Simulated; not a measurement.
**B interstitial (the NiAs-type model of WN (P6_3/mmc) host)**

These are PBE, PAW (plane waves to 420 eV) values and carry that method's errors. Details: 96-site cell; 4×4×3 shifted k-points; start: void with 3N nearest; no spin–orbit coupling; finite-size errors of tenths of an eV; the relaxation kept the symmetry of the starting site; relaxed from one start, so a lower configuration may exist; flagged in the runs: a host that isn't quite at rest in this cell.

Neighbours after relaxation, in Å: of the B atom: N 1.60, N 1.60, N 1.63.

Formation energies E_f are those of the neutral cell. Chemical conditions: N-rich (Δμ(B) = -2.50 eV, bounded by bulk hexagonal BN (AA'); only phases computed here count, gases as isolated molecules at 0 K); W-rich (Δμ(B) = -2.16 eV, bounded by bulk hexagonal BN (AA'); only phases computed here count, gases as isolated molecules at 0 K). Reference phases: B: alpha boron.

The name describes the start; the neighbours show where the atoms ended.

```csv
charge,moment (μB),largest move off a lattice site (Å),"E_f, N-rich (eV)","E_f, W-rich (eV)"
0,not spin-polarised,0.15,7.08,6.74
```

Flagged in the runs: a host that isn't quite at rest in this cell.
